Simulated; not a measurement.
# WO2, alloy series

Take WO₂ in the rutile structure (space group P4_2/mnm, No. 136; a = 4.955 Å, c = 2.671 Å) as the base.

The other end (x = 1) is WC₂ (space group P4_2/mnm, No. 136; a hypothetical phase, not in the database extracts checked): 12.35 Å³/atom, gap zero; this end may not be an ambient phase.

C replaces a fraction x of O; each row is one arrangement (x, atoms in the cell, starting space group or random), fully relaxed.

Level of theory: PBEsol, PAW, cutoff 420 eV, no SOC.

Notes on the quantities. mixing energy: to 0.01 eV only: unlike meshes or grids; against an end that may be hypothetical.

```
change                         mixing energy  volume per atom
-----------------------------  -------------  ---------------
base                                       –         10.93 Å³
x(C) = 0.25, 12 atoms, Pmn2_1            ___              ___
x(C) = 0.375, 12 atoms, Cm     -0.09 eV/atom         11.49 Å³
x(C) = 0.5, 12 atoms, Pmn2_1   -0.09 eV/atom         11.64 Å³
```

Question: What belongs in the blanks?

Answer: 
- x(C) = 0.25, 12 atoms, Pmn2_1, mixing energy: -0.03 eV/atom
- x(C) = 0.25, 12 atoms, Pmn2_1, volume per atom: 11.34 Å³

These are small ordered cells, not random alloys; other orderings at the same x differ. With W present, leaving out spin-orbit coupling can change the band edges. No phonon test of stability was made. No Hubbard U is applied, and correlation can decide whether such a compound is a metal. The base is not WO₂'s ambient phase, which is a monoclinic (P2_1/c) distortion of rutile with paired W atoms along the chains. The 6-atom cell used here cannot hold that pairing, so the mixing energies are against undistorted rutile WO₂, not the ground state. The final runs are not spin-polarised. WC2 has a high density of states at the Fermi level and may be magnetic at this level.
